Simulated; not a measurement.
# Response to strain in MoS2

Consider MoS2 in the 3R-MoS2 type structure (space group R3m, No. 160; layered, stacked along the Cartesian z axis).

```yaml
crystal:
  lattice:
    - [1.57661, 0.91026, 5.99789]
    - [-1.57661, 0.91026, 5.99789]
    - [0.00000, -1.82051, 5.99789]
  atoms:
    - { symbol: Mo, position: [0.00002, 0.00002, 0.00002] }
    - { symbol: S, position: [0.75353, 0.75353, 0.75353] }
    - { symbol: S, position: [0.57975, 0.57975, 0.57975] }
```

Cartesian axes are those of the cell as printed.

Strains are applied to the cell and any free atomic positions relax; under biaxial strain the out-of-plane vector relaxes too.

The values are results of PBE-D3(BJ) (PAW; 420 eV plane waves; no spin-orbit coupling), earlier PAW set, not measurements.

Candidates:
(a) biaxial strain −1.86 %, plane normal [001], relaxed out of plane
(b) uniaxial strain ε_yy = +1.26 %
(c) isotropic strain −1.37 %
(d) biaxial strain +4.24 %, plane normal [001], relaxed out of plane

Base values:

- Band gap: 0.77 eV

Question: Order them by band gap, lowest first.

Answer: (d) biaxial strain +4.24 %, plane normal [001], relaxed out of plane (0.19 eV), (c) isotropic strain −1.37 % (0.68 eV), (b) uniaxial strain ε_yy = +1.26 % (0.77 eV), (a) biaxial strain −1.86 %, plane normal [001], relaxed out of plane (0.83 eV)

Whether these cells are dynamically stable was not tested. A zero or small gap of MoS2 under biaxial strain +4.24 %, plane normal [001], relaxed out of plane can be the functional's error rather than a property of the material.
